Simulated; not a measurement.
System: KNbO3 (R3m, No. 160, 5 atoms in the cell; start mp-7375; a measured phase of this formula has another space group). Method: HSE06 (PAW).

Run with plane-wave cutoff 460 eV, 6×6×6 k mesh, Fermi–Dirac smearing 0.01 eV, no spin polarisation, scalar-relativistic PAW data made under PBE.

Cell (relaxed with PBEsol):

```cif
data_K3Nb3O9
_chemical_formula_sum 'K3 Nb3 O9'
_space_group_name_H-M_alt 'R3m :H'
_space_group_IT_number 160
_space_group_name_Hall 'R 3 -2"'
_cell_length_a 5.65849
_cell_length_b 5.65849
_cell_length_c 6.95037
_cell_angle_alpha 90.000
_cell_angle_beta 90.000
_cell_angle_gamma 120.000
loop_
_atom_site_label
_atom_site_type_symbol
_atom_site_symmetry_multiplicity
_atom_site_Wyckoff_symbol
_atom_site_fract_x
_atom_site_fract_y
_atom_site_fract_z
_atom_site_occupancy
K1 K 3 a 0.00000 0.00000 0.98582 1
Nb1 Nb 3 a 0.00000 0.00000 0.49649 1
O1 O 9 b 0.16717 0.33435 0.30372 1
```
(The calculation used a cell of 5 atoms; values per cell refer to that cell.)

Estimate the band gap and smallest direct gap on the k points sampled that the calculation returns.


- band gap: 3.55 eV (on the SCF k mesh)
- smallest direct gap on the k points sampled: 4.51 eV

Note: cell and atoms aren't relaxed at this level (largest force component 0.35 eV/Å, pressure -0.7 GPa).

Spin–orbit coupling is not included.

Static lattice: no zero-point or thermal effects.

A start named mp-… is a Materials Project structure, which need not be a measured phase.
